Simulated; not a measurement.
# HfO2 under a change: biaxial strain −2.65 %, plane normal [001], relaxed out of plane

The reference is HfO2 (space group P2_1/c, No. 14).

```
HfO2
1.0
    5.11406     0.00000     0.00000
    0.00000     5.18158     0.00000
   -0.87114     0.00000     5.22313
Hf O
4 8
Direct
  0.27621   0.04185   0.20822
  0.72379   0.54185   0.29178
  0.72379   0.95815   0.79178
  0.27621   0.45815   0.70822
  0.07006   0.33377   0.34402
  0.92994   0.83377   0.15598
  0.92994   0.66623   0.65598
  0.07006   0.16623   0.84402
  0.44796   0.75767   0.47851
  0.55204   0.25767   0.02149
  0.55204   0.24233   0.52149
  0.44796   0.74233   0.97851
```

Cartesian axes are those of the cell as printed.

Now apply this change: biaxial strain −2.65 %, plane normal [001], relaxed out of plane (Cartesian); in-plane vectors clamped, the third vector and the atoms free.

Computed with plane-wave PAW DFT at the r2SCAN level (unnamed code 500 eV), scalar-relativistic without spin-orbit coupling. Settings: 5×5×5 k-points, 0.05 eV Fermi–Dirac smearing.

```json
[
 {"quantity": "volume per atom", "base": "11.53 Å³", "changed": "11.23 Å³", "shift": "-0.30 Å³"},
 {"quantity": "shortest interatomic distance", "base": "2.041 Å", "changed": "1.998 Å", "shift": "-0.043 Å"},
 {"quantity": "energy relative to the base (free energy F)", "base": "0 meV/atom", "changed": "+22 meV/atom", "shift": "+22 meV/atom"},
 {"quantity": "pressure (mean of the normal stresses, compression positive)", "base": "0.00 GPa", "changed": "7.87 GPa", "shift": "+7.864 GPa"},
 {"quantity": "band gap", "base": "4.59 eV", "changed": "4.81 eV", "shift": "+0.213 eV"},
 {"quantity": "gap character", "base": "indirect, Γ → Y₂", "changed": "indirect, near Γ on the Γ–Y₂ line → Y₂ (the valence band is almost flat there)", "shift": "–"},
 {"quantity": "smallest direct gap", "base": "4.68 eV", "changed": "4.87 eV", "shift": "+0.19 eV"},
 {"quantity": "width of the top valence band", "base": "0.74 eV", "changed": "0.63 eV", "shift": "-0.119 eV"},
 {"quantity": "out-of-plane strain", "base": "–", "changed": "+2.75 %", "shift": "–"},
 {"quantity": "ratio −ε⊥/ε∥", "base": "–", "changed": "1.04", "shift": "–"},
 {"quantity": "mean in-plane stress (compression positive)", "base": "–", "changed": "+11.8 GPa", "shift": "–"}
]
```

Final structure (the plane normal lies close to z, but not exactly along it):

```yaml
crystal:
  lattice:
    - [4.97850, 0.00000, 0.01719]
    - [0.00000, 5.04426, 0.00000]
    - [-0.82978, 0.00000, 5.36384]
  atoms:
    - { symbol: Hf, position: [0.27667, 0.04082, 0.20984] }
    - { symbol: Hf, position: [0.72333, 0.54082, 0.29016] }
    - { symbol: Hf, position: [0.72333, 0.95918, 0.79016] }
    - { symbol: Hf, position: [0.27667, 0.45918, 0.70984] }
    - { symbol: O, position: [0.06234, 0.31361, 0.36342] }
    - { symbol: O, position: [0.93766, 0.81361, 0.13658] }
    - { symbol: O, position: [0.93766, 0.68639, 0.63658] }
    - { symbol: O, position: [0.06234, 0.18639, 0.86342] }
    - { symbol: O, position: [0.44401, 0.75613, 0.47277] }
    - { symbol: O, position: [0.55599, 0.25613, 0.02723] }
    - { symbol: O, position: [0.55599, 0.24387, 0.52723] }
    - { symbol: O, position: [0.44401, 0.74387, 0.97277] }
```

Cost of the whole job for the changed cell (relaxation, final SCF and bands): roughly 13 core-minutes.

With Hf present, leaving out spin-orbit coupling can change the band edges. No phonon test of stability was made.
